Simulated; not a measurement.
**A computed series for Zr3N4: response to strain**

Start from Zr3N4 (space group R-3m, No. 166; a = 3.4165 Å, c = 25.0059 Å (hexagonal axes); a cell from a computed database, its experimental status unchecked). Axes: x lies along a and z along c of the hexagonal cell.

Strains are applied to the cell and any free atomic positions relax; under biaxial strain the out-of-plane vector relaxes too; under stress the whole cell relaxes.

Level of theory: PBEsol, no spin-orbit coupling.

Notes on the quantities. energy relative to the base: free energy F; band gap: an upper bound: an edge found on the path is not a true extremum; the base alone.

```json
[
 {"variant": "base", "energy relative to the base": "0 meV/atom", "band gap": "0.99 eV", "volume per atom": "12.04 Å³"},
 {"variant": "biaxial strain −1.75 %, plane normal [001], relaxed out of plane", "energy relative to the base": "+11 meV/atom", "band gap": "0.82 eV", "volume per atom": "11.82 Å³"},
 {"variant": "biaxial strain +2.26 %, plane normal [001], relaxed out of plane", "energy relative to the base": "+17 meV/atom", "band gap": "0.91 eV", "volume per atom": "?"},
 {"variant": "uniaxial stress, 3 GPa tension along z", "energy relative to the base": "+1.6 meV/atom", "band gap": "0.95 eV", "volume per atom": "?"}
]
```

**Question.** Some entries are withheld; estimate them.

**Answer.** 
- biaxial strain +2.26 %, plane normal [001], relaxed out of plane, volume per atom: 12.31 Å³
- uniaxial stress, 3 GPa tension along z, volume per atom: 12.13 Å³

Beyond what the load breaks, stability against distortions was not tested.
